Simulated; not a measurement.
rock salt KBr, (001) cell, on its own PBE lattice.

```xyz
4
Lattice="4.7394 0.0000 0.0000 0.0000 4.7394 0.0000 0.0000 0.0000 6.7025" Properties=species:S:1:pos:R:3 pbc="T T T"
K      0.0000     0.0000     0.0000
Br     2.3697     2.3697     0.0000
K      2.3697     2.3697     3.3513
Br     0.0000     0.0000     3.3513
```

Methods: PBE (plane waves to 420 eV, PAW); PBE with spin-orbit coupling (plane waves to 420 eV, PAW); HSE06 (plane waves to 420 eV, PAW). Geometries and values that name no level are of the first. Values not marked SOC have no spin–orbit coupling; PBE gaps are too small against experiment. Its k-point mesh 7×7×5, Fermi–Dirac width 0.01 eV. HSE06 ran on meshes of its own (4×4×3); its edges and gaps are taken over the mesh and over extra points off it, mostly where PBE has its edges.

All levels ran on one geometry.

```csv
level,mesh,gap (eV),valence edge over the mean potential (eV),conduction edge (eV)
PBE,7×7×5,4.31,-1.01,3.31
HSE06,4×4×3,5.47,-1.87,3.60
PBE+SOC,7×7×5,4.15,-0.85,3.31
```
